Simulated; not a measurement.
# Effective masses and thermopower of YN under load (space group Fm-3m)

Data:

```
YN
1.0
    0.00000     2.44291     2.44291
    2.44291     0.00000     2.44291
    2.44291     2.44291     0.00000
Y N
1 1
Direct
  0.00000   0.00000   0.00000
  0.50000   0.50000   0.50000
```

All values below come from r2SCAN, rigid bands (plane waves, PAW, scalar-relativistic). Condition of this run: hydrostatic pressure of -3 GPa (compression positive) (the target of the relaxation). Geometry: cell and atoms relaxed with PBEsol, then loaded as said.

```
Property                                                                                                                                                       Result
---------------------------------------------------------------------------------------------------------------------------------------  ----------------------------
band gap                                                                                                                                                      0.57 eV
electron conductivity mass (300 K, dilute)                                                                                                                    0.22 mₑ
hole conductivity mass (300 K, dilute)                                                                                                                        0.51 mₑ
effective density of states N_c (300 K)                                                                                                                   1.3e19 cm⁻³
effective density of states N_v (300 K)                                                                                                                   3.8e19 cm⁻³
density-of-states mass, electrons                                                                                                                             0.64 mₑ
density-of-states mass, holes                                                                                                                                 1.31 mₑ
Seebeck coefficient, n-type 1e19 cm⁻³, 300 K                                                                                                                -242 μV/K
best n-type power factor at 300 K for τ = 10 fs (best axis; densities from 1e16 to 1e21 cm⁻³ tried, whether or not they can be reached)   9.1 μW/(cm·K²) at 3e19 cm⁻³
Seebeck coefficient, p-type 1e19 cm⁻³, 300 K                                                                                                                 329 μV/K
best p-type power factor at 300 K for τ = 10 fs (best axis; densities from 1e16 to 1e21 cm⁻³ tried, whether or not they can be reached)  11.9 μW/(cm·K²) at 1e20 cm⁻³
```

Rigid bands; masses and Seebeck coefficients take one relaxation time τ for all states and one kind of carrier; polarons and phonon drag are left out. Spin-orbit coupling is left out; where it splits the top of the valence band, N_v and the p-type Seebeck coefficient come out somewhat high without it. Geometry: cell and atoms relaxed with PBEsol.
